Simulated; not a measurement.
Cell and atoms of amorphous silicon (Si48): The frame is taken from the quench, at a set temperature of 300 K (mean kinetic temperature of the stretch 322 K), run with the CHGNet potential and a short-range wall. The volume is set by the preparation, not predicted. It is a model cell: composition and starting density were chosen by hand, and all elements were melted together. Levels lie close to the Fermi energy in this frame, and no moments were tried. The stretch lasted under a few ps.

```xyz
48
Lattice="9.7732 0.0000 0.0000 0.0000 9.7732 0.0000 0.0000 0.0000 9.7732" Properties=species:S:1:pos:R:3 pbc="T T T"
Si     8.8864     2.8193     4.3498
Si     0.2564     0.6874     7.5846
Si     4.7610     1.2756     4.9328
Si     1.0066     8.5070     8.9896
Si     3.0992     5.8527     7.7615
Si     3.4778     4.0370     2.4106
Si     2.3666     4.0435     4.4364
Si     9.2689     7.0664     7.9747
Si     9.2478     4.8398     7.9854
Si     1.8920     2.2939     7.6398
Si     7.7411     1.4541     7.4600
Si     7.2887     3.3913     2.7425
Si     5.0411     3.2455     0.3604
Si     7.8262     0.7587     4.8310
Si     5.5041     7.8319     5.8255
Si     0.4708     2.1867     2.3266
Si     5.9421     9.1600     3.8302
Si     7.6790     7.1686     1.1064
Si     8.3786     1.8822     0.9835
Si     5.1941     2.3662     2.9248
Si     3.3593     7.8853     8.9408
Si     2.3760     8.1846     2.7745
Si     4.3980     8.2697     1.8270
Si     4.5359     9.2629     7.4777
Si     8.4710     9.3508     2.6286
Si     2.4413     1.8615     5.3568
Si     0.8516     6.2961     2.6092
Si     0.0660     9.2910     5.2540
Si     7.0882     6.8945     8.6291
Si     7.9056     3.1850     8.8591
Si     6.8359     9.2223     8.1118
Si     1.5371     0.4016     3.5942
Si     2.0862     5.9823     5.6638
Si     7.9650     4.2859     6.1335
Si     0.0193     6.9099     4.9333
Si     1.6072     4.2831     8.8651
Si     0.0429     7.9891     1.1708
Si     1.3976     4.1683     1.4445
Si     6.8675     9.7645     0.6737
Si     3.6540     7.1594     4.4145
Si     6.1290     4.7353     8.7539
Si     7.0102     5.7506     2.9283
Si     4.7431     6.0368     2.4479
Si     4.0251     1.5383     8.7203
Si     5.2832     2.4730     6.9261
Si     4.9723     4.7213     6.7155
Si     4.6529     0.8587     1.1341
Si     7.5244     6.3323     5.0534
```

Method: PBE, scalar-relativistic without spin-orbit coupling (plane waves to 420 eV, PAW). Sampling: one k-point at (1/4, 1/4, 1/4); Fermi-Dirac width 0.05 eV; no spin polarisation. One k-point is coarse where levels lie close to the Fermi energy, as here: forces can move by some tenths of an eV/Å on a denser mesh.

Q: What static pressure (without the ions' kinetic part) does the frame have on this sampling and cutoff?

A: 1.28 GPa

Q: Give the forces on the atoms.

A: 
| atom | Fx | Fy | Fz |
|---|---|---|---|
| Si1 | -0.05 | 0.00 | -0.01 |
| Si2 | -0.19 | -1.42 | -0.18 |
| Si3 | -0.41 | -0.66 | 0.87 |
| Si4 | 0.69 | 0.97 | -1.22 |
| Si5 | -0.27 | -0.46 | 0.48 |
| Si6 | 1.25 | 0.32 | -0.59 |
| Si7 | -0.39 | -0.55 | 0.48 |
| Si8 | 0.47 | 0.39 | -0.93 |
| Si9 | 1.06 | -0.50 | 0.08 |
| Si10 | 0.89 | -0.41 | 0.55 |
| Si11 | -0.22 | -0.34 | -2.04 |
| Si12 | 0.25 | -0.33 | -0.59 |
| Si13 | -0.37 | 0.57 | 0.42 |
| Si14 | 0.13 | 0.01 | 0.27 |
| Si15 | 0.30 | -0.64 | -0.86 |
| Si16 | -0.10 | -0.05 | 0.97 |
| Si17 | -0.04 | 0.43 | 0.58 |
| Si18 | -0.71 | 0.61 | 0.28 |
| Si19 | -0.56 | 0.10 | 0.59 |
| Si20 | -0.64 | 0.50 | -0.74 |
| Si21 | -0.02 | -0.19 | 0.61 |
| Si22 | -0.37 | 0.02 | 0.18 |
| Si23 | 0.38 | 0.41 | -1.47 |
| Si24 | 0.32 | 0.06 | -0.30 |
| Si25 | -0.69 | 0.42 | 0.14 |
| Si26 | 0.67 | 0.35 | -0.59 |
| Si27 | -0.06 | 0.02 | 0.23 |
| Si28 | -0.27 | 0.27 | 0.63 |
| Si29 | -0.49 | 0.35 | 0.20 |
| Si30 | -0.15 | 0.42 | 0.87 |
| Si31 | -0.74 | -0.33 | 0.60 |
| Si32 | -0.35 | 0.76 | 0.32 |
| Si33 | -0.25 | 0.07 | 0.26 |
| Si34 | -0.09 | -0.69 | -0.83 |
| Si35 | 0.18 | 0.27 | -0.07 |
| Si36 | 0.17 | 0.19 | -0.62 |
| Si37 | 0.02 | -0.41 | 1.21 |
| Si38 | 0.04 | 0.50 | -0.01 |
| Si39 | 0.05 | -0.20 | 0.36 |
| Si40 | 0.91 | -0.48 | 0.18 |
| Si41 | -0.19 | 0.26 | -0.09 |
| Si42 | -0.41 | -0.28 | -1.42 |
| Si43 | -0.16 | 0.02 | 0.70 |
| Si44 | -0.63 | 0.35 | -0.18 |
| Si45 | 0.77 | -0.71 | -0.24 |
| Si46 | -0.05 | 0.82 | -0.56 |
| Si47 | 0.67 | -1.24 | 0.13 |
| Si48 | -0.37 | 0.41 | 1.34 |
(forces in eV/Å)
